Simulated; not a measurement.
## The (100) surface of rock-salt PbTe in its 1x1 cell (cut with top plane Pb + Te, bottom plane Pb + Te), outermost plane spacing 3.29 Å in the ideal cut

Calculation: HSE06, at the PBE geometry (plane waves to 420 eV, PAW).

Slab: 10 atoms, Pb5Te5, 13.1 Å thick at the start; k 4x4x1, smearing 0.025 eV, dipole-corrected; single point; on the structure that PBE left under its start's symmetry; no spin, no spin-orbit, no U.

```
Item                                                                                                 Value
-------------------------------------------------------------------  -------------------------------------
surface energy (mean of both faces)                                                              0.19 J/m²
ionisation potential (bulk valence edge below the top vacuum level)                                4.85 eV
electron affinity (the ionisation potential less the bulk band gap)                                3.61 eV
gap of the slab on its k-mesh                                                                      1.34 eV
highest filled level below the top vacuum level                                                    4.93 eV
cost                                                                 about 6 core-minutes (a rough figure)
```
